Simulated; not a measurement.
# Al-slab (2×2) on MoS2 (√3×√3), started at antiparallel, no shift (MoS2 trigonal-prismatic (1H); layers strained to one cell); the local minimum reached from a spacing of 2.9 Å, and another start can end elsewhere

Computed with PBE+D3(BJ) (plane waves to 420 eV, PAW). Spin–orbit coupling is left out; the runs are not spin-polarised. Its k-point mesh 9×9×1, Fermi–Dirac width 0.05 eV. A dipole correction is on.

- gap between facing atomic planes = 2.64 Å
- step of the vacuum level across the stack (top less bottom) = -0.48 eV
- in-plane strain of Al-slab against the same thin slab relaxed alone = -1.0 %
- interaction energy of the frozen layers = -45.3 meV/Å²
- interaction energy without the D3 term at this geometry = +0.6 meV/Å²
- work functions of the lower and upper faces = 4.62 and 4.14 eV
- estimate of the barrier from a rigid shift of the sheet's edges = withheld, since binding this strong or this close can mix the sheet's bands with the metal's
- work function of the free Al-slab face = 4.06 eV
- electron barrier by the Schottky–Mott rule, from the layers frozen as in the stack = -0.04 eV

```
CELL_PARAMETERS angstrom
      5.46286     0.00000     0.00000
     -2.73143     4.73097     0.00000
      0.00000     0.00000    30.98300
ATOMIC_POSITIONS crystal
  S  0.33394 0.00001 0.29108
  S  0.66608 0.66606 0.29108
  S  0.99999 0.33392 0.29108
  Mo 0.33279 0.33280 0.34163
  Mo 0.66720 0.99999 0.34163
  Mo 0.00001 0.66721 0.34163
  S  0.33595 0.00020 0.39291
  S  0.66425 0.66405 0.39291
  S  0.99980 0.33575 0.39291
  Al 0.00000 0.00000 0.48340
  Al 0.99980 0.49499 0.47801
  Al 0.49519 0.00020 0.47801
  Al 0.50501 0.50481 0.47801
  Al 0.83119 0.66439 0.55812
  Al 0.83320 0.16881 0.55812
  Al 0.33333 0.66667 0.55742
  Al 0.33561 0.16680 0.55812
  Al 0.66667 0.83333 0.63491
  Al 0.66667 0.33333 0.63595
  Al 0.16667 0.83333 0.63491
  Al 0.16667 0.33333 0.63491
  Al 0.00000 0.00000 0.71304
  Al 0.00000 0.50000 0.71402
  Al 0.50000 0.00000 0.71402
  Al 0.50000 0.50000 0.71402
```
